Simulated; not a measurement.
Starting structure for a constructed model of the (111)B surface of 3C silicon carbide, C-terminated, 2x2 Si adatom at T1 (bottom of the slab: 4 H on 4 bottom sites).

```
CELL_PARAMETERS angstrom
      6.19426     0.00000     0.00000
     -3.09713     5.36438     0.00000
      0.00000     0.00000    28.00000
ATOMIC_POSITIONS crystal
  Si 0.33333 0.16667 0.34449
  Si 0.83333 0.16667 0.34449
  Si 0.33333 0.66667 0.34449
  Si 0.83333 0.66667 0.34449
  C  0.16667 0.33333 0.36707
  C  0.66667 0.33333 0.36707
  C  0.16667 0.83333 0.36707
  C  0.66667 0.83333 0.36707
  Si 0.16667 0.33333 0.43480
  Si 0.66667 0.33333 0.43480
  Si 0.16667 0.83333 0.43480
  Si 0.66667 0.83333 0.43480
  C  0.00000 0.00000 0.45738
  C  0.50000 0.00000 0.45738
  C  0.00000 0.50000 0.45738
  C  0.50000 0.50000 0.45738
  Si 0.00000 0.00000 0.52512
  Si 0.50000 0.00000 0.52512
  Si 0.00000 0.50000 0.52512
  Si 0.50000 0.50000 0.52512
  C  0.33333 0.16667 0.54770
  C  0.83333 0.16667 0.54770
  C  0.33333 0.66667 0.54770
  C  0.83333 0.66667 0.54770
  Si 0.33333 0.16667 0.61543
  Si 0.83333 0.16667 0.61543
  Si 0.33333 0.66667 0.61543
  Si 0.83333 0.66667 0.61543
  C  0.16667 0.33333 0.63801
  C  0.66667 0.33333 0.63801
  C  0.16667 0.83333 0.63801
  C  0.66667 0.83333 0.63801
  H  0.33333 0.16667 0.29163
  H  0.83333 0.16667 0.29163
  H  0.33333 0.66667 0.29163
  H  0.83333 0.66667 0.29163
  Si 0.16667 0.33333 0.70837
```

The numbers are results of PBE (plane waves to 420 eV, PAW), not measurements.

Set-up: 37 atoms, 11.7 Å thick at the start with caps and adatoms (thin: gaps and levels are the slab's own); mesh 5x5x1; 0.025 eV smearing; dipole correction on; 8 atoms held, the rest relaxed; symmetry of the start imposed; no spin (no spin-polarised run to compare, though such a face may carry moments), no spin-orbit, no U. Held atoms (counted from 1): 1, 2, 3, 4, 5, 6, 7, 8.

**Question.** Which atoms move most when this structure relaxes, how far, and what energy is gained?

**Answer.** the energy falls by 0.88 eV. In PBE it lies 0.68 eV a 1x1 cell over the lowest computed structure of the same composition (2x2 Si adatom at H3). Moves over a fifth of the largest (Å, atoms counted from 1):

```json
[
 {"atom": "Si37", "Δx": "0.00", "Δy": "0.00", "Δz": "-0.25"},
 {"atom": "C30", "Δx": "0.00", "Δy": "0.00", "Δz": "-0.12"},
 {"atom": "C31", "Δx": "0.00", "Δy": "0.00", "Δz": "-0.12"},
 {"atom": "C32", "Δx": "0.00", "Δy": "0.00", "Δz": "-0.12"},
 {"atom": "Si28", "Δx": "0.00", "Δy": "0.00", "Δz": "0.10"},
 {"atom": "C29", "Δx": "0.00", "Δy": "0.00", "Δz": "-0.06"}
]
```

Path of the relaxation:

```json
[
 {"step": "1", "E − E_final (eV)": "0.879"},
 {"step": "2", "E − E_final (eV)": "0.195"},
 {"step": "3", "E − E_final (eV)": "0.009"},
 {"step": "4", "E − E_final (eV)": "0.002"},
 {"step": "5", "E − E_final (eV)": "0.001"},
 {"step": "6", "E − E_final (eV)": "0.000"},
 {"step": "7", "E − E_final (eV)": "0.000"}
]
```
